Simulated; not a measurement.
# A computed series for NaCl: response to strain

The reference is NaCl in the rock salt structure (space group Fm-3m, No. 225; a = 5.601 Å). Axes: x, y, z lie along the cube axes.

Strains are applied to the cell and any free atomic positions relax; under biaxial strain the out-of-plane vector relaxes too.

All numbers come from plane-wave PAW DFT at the PBEsol level (unnamed code 420 eV), no SOC.

Notes on the quantities. in-plane stress: mean in-plane stress (compression positive).

```csv
change,in-plane stress,band gap,volume per atom
base,–,5.01 eV,21.97 Å³
"biaxial strain −2.08 %, plane normal [111], relaxed out of plane",+1.0 GPa,5.04 eV,21.44 Å³
"biaxial strain −1.67 %, plane normal [111], relaxed out of plane",+0.8 GPa,5.04 eV,21.54 Å³
"biaxial strain −1.25 %, plane normal [111], relaxed out of plane",+0.6 GPa,5.03 eV,21.65 Å³
"biaxial strain −0.83 %, plane normal [111], relaxed out of plane",+0.4 GPa,5.03 eV,21.76 Å³
"biaxial strain +0.83 %, plane normal [111], relaxed out of plane",-0.4 GPa,4.94 eV,22.18 Å³
"biaxial strain +1.25 %, plane normal [111], relaxed out of plane",-0.5 GPa,4.90 eV,22.29 Å³
"biaxial strain +1.67 %, plane normal [111], relaxed out of plane",-0.7 GPa,4.86 eV,22.39 Å³
"biaxial strain +2.08 %, plane normal [111], relaxed out of plane",-0.9 GPa,4.83 eV,22.49 Å³
"biaxial strain +2.50 %, plane normal [111], relaxed out of plane",-1.0 GPa,4.79 eV,22.59 Å³
```

Whether these cells are dynamically stable was not tested.
